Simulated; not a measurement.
# (SrHfO3)3/(LaScO3)1 cubic perovskite (001) superlattice on LaScO3 (SrHfO3 and LaScO3 held in this type, which need not be the stable form; untilted, as the cell's symmetry holds it, where a distortion can lie lower; ending in P4mm with a mean c/a of 1.05, so no longer cubic)

A (001) superlattice of 3 unit cells of SrHfO3 and 1 of LaScO3 (both in the cubic perovskite type), in-plane lattice that of LaScO3; the cell holds Sr3O12Hf3La1Sc1 (SrHfO3 and LaScO3 held in this type, which need not be the stable form; untilted, as the cell's symmetry holds it, where a distortion can lie lower; ending in P4mm with a mean c/a of 1.05, so no longer cubic).

Calculation: PBE (plane waves to 420 eV, PAW). No spin–orbit coupling. Its k-point mesh 9×9×3, Fermi–Dirac width 0.05 eV.

- period = 17.06 Å
- in-plane lattice vector = 4.071 Å
- strain of bulk SrHfO3 held on this lattice, in plane and along the normal = -1.92 %, then +0.89 %

```xyz
20
Lattice="4.0707 0.0000 0.0000 0.0000 4.0707 0.0000 0.0000 0.0000 17.0556" Properties=species:S:1:pos:R:3 pbc="T T T"
Sr     0.0000     0.0000     0.3449
O      2.0354     2.0354     0.0216
Hf     2.0354     2.0354     2.2464
O      2.0354     0.0000     2.0536
O      0.0000     2.0354     2.0536
Sr     0.0000     0.0000     4.5431
O      2.0354     2.0354     4.2708
Hf     2.0354     2.0354     6.4942
O      2.0354     0.0000     6.2870
O      0.0000     2.0354     6.2870
Sr     0.0000     0.0000     8.7856
O      2.0354     2.0354     8.5145
Hf     2.0354     2.0354    10.7409
O      2.0354     0.0000    10.5361
O      0.0000     2.0354    10.5361
La     0.0000     0.0000    13.2526
O      2.0354     2.0354    12.7520
Sc     2.0354     2.0354    15.0843
O      2.0354     0.0000    14.6750
O      0.0000     2.0354    14.6750
```
